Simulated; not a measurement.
O on the P site in zinc-blende AlP. Computed with PBE, PAW (plane waves to 420 eV).

The input as run:

Input:
```yaml
crystal:
  lattice:
    - [11.01654078, 0.0, 0.0]
    - [0.0, 0.0, -11.01654078]
    - [0.0, 11.01654078, 0.0]
  atoms:
    - { symbol: Al, position: [-0.0006049667, 0.0004994998, 0.0002278773] }
    - { symbol: Al, position: [0.0045652746, 0.2514583235, 0.2525873445] }
    - { symbol: Al, position: [0.2506931194, -0.0050125636, 0.2520140959] }
    - { symbol: Al, position: [0.2497749222, 0.2500263155, -0.0007848951] }
    - { symbol: O, position: [0.1202825524, 0.12563909, 0.3776457593] }
    - { symbol: P, position: [0.1283388424, 0.374403217, 0.1207386889] }
    - { symbol: P, position: [0.371817011, 0.1287141805, 0.1226049562] }
    - { symbol: P, position: [0.3765456113, 0.3791359113, 0.3781887481] }
    - { symbol: Al, position: [0.0022184938, 0.0043959926, 0.5023273] }
    - { symbol: Al, position: [-0.0002051326, 0.250054747, 0.7507888829] }
    - { symbol: Al, position: [0.250484913, -0.0006314523, 0.75018314] }
    - { symbol: Al, position: [0.2458969923, 0.2468394911, 0.498314977] }
    - { symbol: P, position: [0.1258123253, 0.1249237157, 0.8750414854] }
    - { symbol: P, position: [0.1199806415, 0.3743115048, 0.6230012992] }
    - { symbol: P, position: [0.3799660839, 0.1271912539, 0.6245536731] }
    - { symbol: P, position: [0.3745537983, 0.3743250324, 0.874887148] }
    - { symbol: Al, position: [-0.0006534918, 0.4996215519, 0.0003116701] }
    - { symbol: Al, position: [-0.0005340804, 0.7496723935, 0.2494757435] }
    - { symbol: Al, position: [0.2498867618, 0.5007772159, 0.2502247786] }
    - { symbol: Al, position: [0.2495672505, 0.7498985252, 0.0006854513] }
    - { symbol: P, position: [0.1253815802, 0.6256003292, 0.3754017639] }
    - { symbol: P, position: [0.1232129723, 0.8730442176, 0.1202414038] }
    - { symbol: P, position: [0.3745049912, 0.6256440502, 0.1249129456] }
    - { symbol: P, position: [0.3792822944, 0.8767945119, 0.3721531646] }
    - { symbol: Al, position: [0.000629779, 0.5003610192, 0.500374775] }
    - { symbol: Al, position: [-0.0005728084, 0.7495771441, 0.7504006198] }
    - { symbol: Al, position: [0.2495745311, 0.4996203193, 0.7494149944] }
    - { symbol: Al, position: [0.2494273954, 0.7505297453, 0.5002427068] }
    - { symbol: P, position: [0.1244895944, 0.625363605, 0.874475891] }
    - { symbol: P, position: [0.1197681403, 0.8751797124, 0.6265027102] }
    - { symbol: P, position: [0.3753082028, 0.6242434548, 0.6250079512] }
    - { symbol: P, position: [0.3750313919, 0.8746385557, 0.8742680264] }
    - { symbol: Al, position: [0.4994360853, 0.0005152744, 0.0002896641] }
    - { symbol: Al, position: [0.5004092513, 0.2494202666, 0.2495952342] }
    - { symbol: Al, position: [0.7494809281, -0.0006016445, 0.2501897393] }
    - { symbol: Al, position: [0.7492632541, 0.2498903548, -0.0003355536] }
    - { symbol: P, position: [0.6245550075, 0.1243157454, 0.3749655024] }
    - { symbol: P, position: [0.6250161743, 0.3749853276, 0.1258166614] }
    - { symbol: P, position: [0.8697165068, 0.1260305929, 0.1241721302] }
    - { symbol: P, position: [0.8719501856, 0.3775910508, 0.3786943036] }
    - { symbol: Al, position: [0.5001929825, -0.0006951467, 0.5003833296] }
    - { symbol: Al, position: [0.5006514467, 0.249676202, 0.7503717322] }
    - { symbol: Al, position: [0.7501783163, 0.0007972243, 0.7500070342] }
    - { symbol: Al, position: [0.7502317585, 0.2496538421, 0.4992972372] }
    - { symbol: P, position: [0.6250105055, 0.1241864451, 0.8750736943] }
    - { symbol: P, position: [0.6242598695, 0.3749669448, 0.6246557225] }
    - { symbol: P, position: [0.8735776964, 0.120702993, 0.621970879] }
    - { symbol: P, position: [0.8747120197, 0.3752277839, 0.8757297908] }
    - { symbol: Al, position: [0.4993320799, 0.499785521, 0.0004186816] }
    - { symbol: Al, position: [0.5003236927, 0.7494893629, 0.2505494412] }
    - { symbol: Al, position: [0.7500112069, 0.4997536855, 0.2492211442] }
    - { symbol: Al, position: [0.749301928, 0.7504195016, 0.00006424] }
    - { symbol: P, position: [0.6255588761, 0.624625261, 0.3754632936] }
    - { symbol: P, position: [0.6256270532, 0.8747590096, 0.1254649094] }
    - { symbol: P, position: [0.8743367569, 0.6250749718, 0.1245289367] }
    - { symbol: P, position: [0.8783850479, 0.870927665, 0.3762729215] }
    - { symbol: Al, position: [0.4993555065, 0.4995539301, 0.5002303532] }
    - { symbol: Al, position: [0.4996759326, 0.7496411363, 0.7493415093] }
    - { symbol: Al, position: [0.7501899918, 0.4993801122, 0.7495029538] }
    - { symbol: Al, position: [0.7507804811, 0.7497967755, 0.5001302375] }
    - { symbol: P, position: [0.625537948, 0.6248411097, 0.8755939517] }
    - { symbol: P, position: [0.625313565, 0.8754480846, 0.6256068855] }
    - { symbol: P, position: [0.8754753229, 0.624645452, 0.6244380599] }
    - { symbol: P, position: [0.8747257453, 0.8753738776, 0.8756726163] }
  host:
    repeats: [2, 2, 2]
    atoms:
      - { symbol: Al, position: [0.0, 0.0, 0.0] }
      - { symbol: Al, position: [0.0, 0.5, 0.5] }
      - { symbol: Al, position: [0.5, 0.0, 0.5] }
      - { symbol: Al, position: [0.5, 0.5, 0.0] }
      - { symbol: P, position: [0.25, 0.25, 0.75] }
      - { symbol: P, position: [0.25, 0.75, 0.25] }
      - { symbol: P, position: [0.75, 0.25, 0.25] }
      - { symbol: P, position: [0.75, 0.75, 0.75] }
basis:
  ecutwfc: 420
  ecutrho_ratio: 4
  xc_grid: 2
kpoints:
  mp_grid: { grid: [2, 2, 2], shift: [0.5, 0.5, 0.5] }
hamiltonian:
  xc: pbe
  dispersion: none
  pseudopotentials: { kind: paw }
total_charge: 1
scf:
  n_extra_bands: 10
  occupations: { method: fermi_dirac, width: 0.01 }
relax:
  f_tol: 0.02
  max_steps: 90
checkpoint:
  write: qp1m0.run
  write_every: 1000
output:
  forces: true
  charged_corrections:
    epsilon: 8.121
    static_epsilon: 10.386
    defect_position: [0.125, 0.125, 0.375]
```

Output (later SCF tables left out, long numbers rounded):

```
Relaxation: its limit of steps is 90 (relax.max_steps)
WARN dft: RAYON_NUM_THREADS=4 ignored (pool sized by the plan → 4); use --threads N
Pseudopotentials: kind: paw
Pseudopotential: Al, paw, valence charge 3
Pseudopotential: O, paw, valence charge 6
Pseudopotential: P, paw, valence charge 5
Functional definition: PBE
Crystal: 64 atoms, lattice volume = 1337.013 Å³
Basis set: ecut = 420 eV, 26001 PW (Γ), exchange–correlation on 150×150×150 points (8 copies of the dense FFT grid, shifted against one another)
Bands: 138, of which v1, the nominal top of the filled ones, is band 128 counted from 1 (127 counted from 0)
Symmetry: 1 space group operations
Space group: P1 (ITA 1), of the structure as read, at distance tolerance 1.1e-4 Å
k-points: 4 of 8 (time reversal used)
Initial density: superposition of atomic densities (neutral atoms scaled as one to the charged cell's electrons …
Initial wavefunctions: pseudopotential atomic-orbital guess
Eigensolver: davidson
Functional: x = pbe(κ = 0.804, μ = 0.219515), c = pbe(β = 0.066725)
SCF iter   1: F=—  HF=-41237.485951 eV  |F-HF|=—  |Δ(HF+E_count)|=         —  Δρ=1.76e-3  dr2=5.36e-2  ethr=1.77e-3  ⟨swp⟩=11.0  Hψ=3569  notcnv=0
all-band conjugate gradients solve this SCF's bands
preconditioner: auto → Resta (q_TF=auto, 2.071 Å⁻¹)
SCF iter   2: F=—  HF=-41237.477397 eV  |F-HF|=—  |Δ(HF+E_count)|=   8.55e-3  Δρ=1.09e-3  dr2=2.28e-2  ethr=2.09e-5  ⟨swp⟩=3.5  Hψ=1502  notcnv=0  defer=24
SCF iter   3: F=—  HF=-41237.475588 eV  |F-HF|=—  |Δ(HF+E_count)|=   1.81e-3  Δρ=4.87e-4  dr2=5.67e-3  ethr=8.90e-6  ⟨swp⟩=3.0  Hψ=1063  notcnv=0  defer=24
SCF iter   4: F=—  HF=-41237.474893 eV  |F-HF|=—  |Δ(HF+E_count)|=   6.94e-4  Δρ=1.76e-4  dr2=1.04e-3  ethr=2.21e-6  ⟨swp⟩=2.0  Hψ=1050  notcnv=0  defer=24
SCF iter   5: F=—  HF=-41237.474918 eV  |F-HF|=—  |Δ(HF+E_count)|=   2.47e-5  Δρ=4.81e-5  dr2=5.43e-5  ethr=4.07e-7  ⟨swp⟩=2.0  Hψ=1034  notcnv=0  defer=24
SCF iter   6: F=-41237.474926 eV  HF=-41237.474926 eV  |F-HF|=2.69e-7  |Δ(HF+E_count)|=   7.97e-6  Δρ=8.16e-6  dr2=2.10e-6  ethr=3.91e-9  ⟨swp⟩=6.0  Hψ=2395  notcnv=0
SCF 1 converged in 6 iterations: F = -41237.474926 eV  dr2 = 2.10e-6
relax step   1: F+E_penalty+E_count = -41237.47492591 eV  Δ(F+E_penalty+E_count) = +0.000e0 eV  Δτ_max = 0.0000 Å  (6 SCF iters, dr2 threshold 1.00e-5 eV, accepted)
relax step   2: F+E_penalty+E_count = -41238.41124533 eV  Δ(F+E_penalty+E_count) = -9.363e-1 eV  Δτ_max = 0.1948 Å  (7 SCF iters, dr2 threshold 9.34e-5 eV, accepted)
relax step   3: F+E_penalty+E_count = -41238.48931999 eV  Δ(F+E_penalty+E_count) = -7.807e-2 eV  Δτ_max = 0.0710 Å  (6 SCF iters, dr2 threshold 6.55e-6 eV, accepted)
relax step   4: F+E_penalty+E_count = -41238.49450644 eV  Δ(F+E_penalty+E_count) = -5.186e-3 eV  Δτ_max = 0.0189 Å  (6 SCF iters, dr2 threshold 7.21e-7 eV, accepted)
relax step   5: F+E_penalty+E_count = -41238.49450649 eV  Δ(F+E_penalty+E_count) = -5.126e-8 eV  Δτ_max = 0.0000 Å  (2 SCF iters, accepted)
relax step   6: F+E_penalty+E_count = -41238.49479948 eV  Δ(F+E_penalty+E_count) = -2.930e-4 eV  Δτ_max = 0.0028 Å  (5 SCF iters, accepted)
relax step   7: F+E_penalty+E_count = -41238.49482078 eV  Δ(F+E_penalty+E_count) = -2.130e-5 eV  Δτ_max = 0.0008 Å  (4 SCF iters, accepted)
relax step   8: F+E_penalty+E_count = -41238.49482976 eV  Δ(F+E_penalty+E_count) = -8.983e-6 eV  Δτ_max = 0.0007 Å  (3 SCF iters, accepted)
relax step   9: F+E_penalty+E_count = -41238.49486910 eV  Δ(F+E_penalty+E_count) = -3.934e-5 eV  Δτ_max = 0.0041 Å  (5 SCF iters, accepted)
the result that the run told at F = -41238.49486910 eV no longer stands …
relax step  10: F+E_penalty+E_count = -41238.49551349 eV  Δ(F+E_penalty+E_count) = -6.444e-4 eV  Δτ_max = 0.0414 Å  (7 SCF iters, accepted)
relax step  11: F+E_penalty+E_count = -41238.48177282 eV  Δ(F+E_penalty+E_count) = +1.374e-2 eV  Δτ_max = 0.1952 Å  (7 SCF iters, dr2 threshold 1.45e-6 eV, rejected (line search))
relax step  12: F+E_penalty+E_count = -41238.49822682 eV  Δ(F+E_penalty+E_count) = -2.713e-3 eV  Δτ_max = 0.0488 Å  (8 SCF iters, accepted)
relax step  13: F+E_penalty+E_count = -41238.51925123 eV  Δ(F+E_penalty+E_count) = -2.102e-2 eV  Δτ_max = 0.0976 Å  (5 SCF iters, dr2 threshold 7.26e-6 eV, accepted)
relax step  14: F+E_penalty+E_count = -41238.57115299 eV  Δ(F+E_penalty+E_count) = -5.190e-2 eV  Δτ_max = 0.1463 Å  (5 SCF iters, dr2 threshold 4.78e-5 eV, accepted)
relax step  15: F+E_penalty+E_count = -41238.56923785 eV  Δ(F+E_penalty+E_count) = +1.915e-3 eV  Δτ_max = 0.0996 Å  (5 SCF iters, dr2 threshold 1.00e-4 eV, rejected (line search))
relax step  16: F+E_penalty+E_count = -41238.60827197 eV  Δ(F+E_penalty+E_count) = -3.712e-2 eV  Δτ_max = 0.0495 Å  (7 SCF iters, accepted)
relax step  17: F+E_penalty+E_count = -41238.67710320 eV  Δ(F+E_penalty+E_count) = -6.883e-2 eV  Δτ_max = 0.0972 Å  (5 SCF iters, dr2 threshold 9.04e-5 eV, accepted)
relax step  18: F+E_penalty+E_count = -41238.74181535 eV  Δ(F+E_penalty+E_count) = -6.471e-2 eV  Δτ_max = 0.1441 Å  (6 SCF iters, dr2 threshold 1.40e-5 eV, accepted)
relax step  19: F+E_penalty+E_count = -41238.75791127 eV  Δ(F+E_penalty+E_count) = -1.610e-2 eV  Δτ_max = 0.1327 Å  (7 SCF iters, dr2 threshold 3.43e-6 eV, accepted)
relax step  20: F+E_penalty+E_count = -41238.75948638 eV  Δ(F+E_penalty+E_count) = -1.575e-3 eV  Δτ_max = 0.0177 Å  (6 SCF iters, dr2 threshold 7.25e-7 eV, accepted)
relax step  21: F+E_penalty+E_count = -41238.75948641 eV  Δ(F+E_penalty+E_count) = -3.542e-8 eV  Δτ_max = 0.0000 Å  (2 SCF iters, accepted)
NSCF: frozen V_eff on 4 k-points
the band table was solved once a step of the walk had ended and its energy, with any forces and stress, was formed, with the checks that follow a solve (3245 …
SCF converged after 2 iterations
Stability not checked: this state was not tested for a lower state beside it, because too few of the mixer's solves of this state at the end of the SCF gave a …
Free energy (F): -41238.759486 eV
Harris-Foulkes:  -41238.759486 eV  (|F-HF|=2.02e-8)
Internal energy: -41238.759486 eV  (E = F + TS)
E sigma→0 (E₀):  -41238.759486 eV
Fermi energy:    5.463211 eV
--- Per-component energies (eV) ---
  E_band       = 59.655787
  E_kinetic    = 3062.565123
  E_local      = -3190.652862  (includes V_loc(G=0)·N_el)
  E_nonlocal   = 1429.717074
  E_hartree    = 1015.810711
  E_xc         = -3238.779848
  E_vxc        = -2885.843149  (∫ρ·V_xc dr)
  E_paw        = -32765.062870  (= ΣΔE_a)
  E_vpaw       = -387.752287  (= ΣTr[D̂ρ^β])
  E_aug_tail   = 0.002465  (compensation charges beyond the density's cutoff)
  E_ewald      = -7552.359281
  E_smearing   = -0.000000  (= −TS)
  E_closure    = -0.000000  (closes the sum)
  E_deformation_potential = 11.685963  (in the stress; not in F)
  Σ components = -41238.759486   (vs F -41238.759486, Δ=0.00e0)
  [band-id]    e_kinetic+e_local+e_nonlocal+2·e_hartree+e_vxc+e_vpaw+e_augmentation_tail = 59.657787   (vs E_band 59.655787, Δ=2.00e-3)
--- Charged-cell corrections in eV (Makov–Payne, q = +1.000 e, ε = 10.386) ---
  F (periodic)     = -41238.759486  (uncorrected; the corrections below are reported, never added to it)
  E_corr1          = +0.178539  (monopole, q²α_M/2εL)
  F Makov-Payne    = -41238.580947  (F + E_corr1; no measured alignment; for a localised charge, not one spread in a band: unchecked)
  no potential alignment in this run, which stands beside a crystal …
--- Band table (eV) ---
--- Relaxed structure (21 steps of the walk, 19 accepted, 0 SCFs on fresh bases) ---
  F+E_penalty+E_count = -41238.75948641 eV 
  atoms:
    - { symbol: Al, position: [-2.80047e-05, 0.003009, -0.000258] }
    - { symbol: Al, position: [0.010049, 0.239695, 0.275732] }
    - { symbol: Al, position: [0.278870, -0.029132, 0.220918] }
    - { symbol: Al, position: [0.246736, 0.249778, -0.000238] }
    - { symbol: O, position: [0.097977, 0.151760, 0.401802] }
    - { symbol: P, position: [0.123692, 0.366424, 0.134487] }
    - { symbol: P, position: [0.378743, 0.126545, 0.121062] }
    - { symbol: P, position: [0.365312, 0.366422, 0.376098] }
    - { symbol: Al, position: [0.010030, 0.025679, 0.489737] }
    - { symbol: Al, position: [-0.002405, 0.252166, 0.752159] }
    - { symbol: Al, position: [0.249904, -0.000152, 0.748158] }
    - { symbol: Al, position: [0.224049, 0.239686, 0.489735] }
    - { symbol: P, position: [0.124653, 0.125103, 0.873586] }
    - { symbol: P, position: [0.121476, 0.373990, 0.624020] }
    - { symbol: P, position: [0.365315, 0.126052, 0.616462] }
    - { symbol: P, position: [0.373056, 0.373977, 0.875434] }
    - { symbol: Al, position: [0.000337, 0.496660, 0.005014] }
    - { symbol: Al, position: [-2.36474e-05, 0.749709, 0.253050] }
    - { symbol: Al, position: [0.249896, 0.498103, 0.249888] }
    - { symbol: Al, position: [0.251610, 0.745297, -0.004658] }
    - { symbol: P, position: [0.124654, 0.623543, 0.375146] }
    - { symbol: P, position: [0.123210, 0.871009, 0.121046] }
    - { symbol: P, position: [0.375176, 0.623074, 0.124616] }
    - { symbol: P, position: [0.378747, 0.871016, 0.376585] }
    - { symbol: Al, position: [-0.002414, 0.502124, 0.502200] }
    - { symbol: Al, position: [0.000326, 0.754985, 0.746705] }
    - { symbol: Al, position: [0.249506, 0.498264, 0.748306] }
    - { symbol: Al, position: [0.246752, 0.749707, 0.499826] }
    - { symbol: P, position: [0.122719, 0.622912, 0.872942] }
    - { symbol: P, position: [0.123710, 0.884446, 0.616470] }
    - { symbol: P, position: [0.373070, 0.625380, 0.624024] }
    - { symbol: P, position: [0.375175, 0.874568, 0.873122] }
    - { symbol: Al, position: [0.504436, -0.001864, -0.004643] }
    - { symbol: Al, position: [0.500048, 0.249772, 0.253056] }
    - { symbol: Al, position: [0.751636, -0.000154, 0.249891] }
    - { symbol: Al, position: [0.753080, 0.249436, 0.005016] }
    - { symbol: P, position: [0.626211, 0.125104, 0.375149] }
    - { symbol: P, position: [0.624362, 0.373982, 0.126733] }
    - { symbol: P, position: [0.883320, 0.126054, 0.134473] }
    - { symbol: P, position: [0.875764, 0.373996, 0.378306] }
    - { symbol: Al, position: [0.500051, 0.003006, 0.499818] }
    - { symbol: Al, position: [0.494772, 0.249436, 0.746715] }
    - { symbol: Al, position: [0.751465, 0.000257, 0.748335] }
    - { symbol: Al, position: [0.747641, 0.252168, 0.502209] }
    - { symbol: P, position: [0.626812, 0.127043, 0.872979] }
    - { symbol: P, position: [0.621863, 0.376011, 0.626059] }
    - { symbol: P, position: [0.875761, 0.128273, 0.624044] }
    - { symbol: P, position: [0.873746, 0.376012, 0.877929] }
    - { symbol: Al, position: [0.500473, 0.498285, -0.000685] }
    - { symbol: Al, position: [0.504454, 0.745296, 0.248178] }
    - { symbol: Al, position: [0.751475, 0.498279, 0.250289] }
    - { symbol: Al, position: [0.751466, 0.749267, -0.000681] }
    - { symbol: P, position: [0.626842, 0.622911, 0.377087] }
    - { symbol: P, position: [0.626671, 0.874568, 0.124612] }
    - { symbol: P, position: [0.875784, 0.625379, 0.126726] }
    - { symbol: P, position: [0.883319, 0.884438, 0.376086] }
    - { symbol: Al, position: [0.494779, 0.496659, 0.499476] }
    - { symbol: Al, position: [0.500481, 0.749275, 0.748331] }
    - { symbol: Al, position: [0.748994, 0.500773, 0.750805] }
    - { symbol: Al, position: [0.753086, 0.754980, 0.499468] }
    - { symbol: P, position: [0.624439, 0.625305, 0.875354] }
    - { symbol: P, position: [0.624370, 0.876688, 0.624024] }
    - { symbol: P, position: [0.873746, 0.627902, 0.626049] }
    - { symbol: P, position: [0.875772, 0.876686, 0.875428] }
```
